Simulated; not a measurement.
## O on the 1x1 (110) surface of 3C silicon carbide (cut with top plane C + Si), one in a 2x2 cell, started at the site 'over Si at depth 1.5 Å'

Host crystal: 3C silicon carbide, with a band gap (PBE, scalar-relativistic without spin-orbit coupling).

Level of theory: PBE (plane waves to 420 eV, PAW).

Model: 49-atom slab, 7.7 Å thick at the start under the adsorbate (thin: gaps and levels are the slab's own), 3x3x1 mesh, Fermi-Dirac 0.01 eV, dipole correction, 24 atoms held, the rest relaxed; held to the start's symmetry, so lower structures may exist; spin-polarised, no spin-orbit, no U, no dispersion correction. The starting moment vanished. At the end it is bonded to C. In PBE it is, or lies within 0.03 eV of, the lowest of the starts that converged.

| Item | Value |
|---|---|
| adsorption energy against ½ O2(g) | -1.86 eV |
| change of the step from the bottom to the top vacuum level, against the clean slab | 0.27 eV |
| energy released by relaxation | 0.65 eV |
| height of the binding atom over the mean of the host atoms within 0.3 Å of the top one | 0.795 Å |
| magnetic moment of the cell | 0.00 μB |
| nearest host atoms of the binding atom | C at 1.34 Å, Si at 2.47 Å, Si at 2.78 Å |
| largest move of a host atom | 0.23 Å |
| cost | around 12 core-minutes (rough) |

A negative adsorption energy means that the adsorbate is more stable on the surface than in its reference.
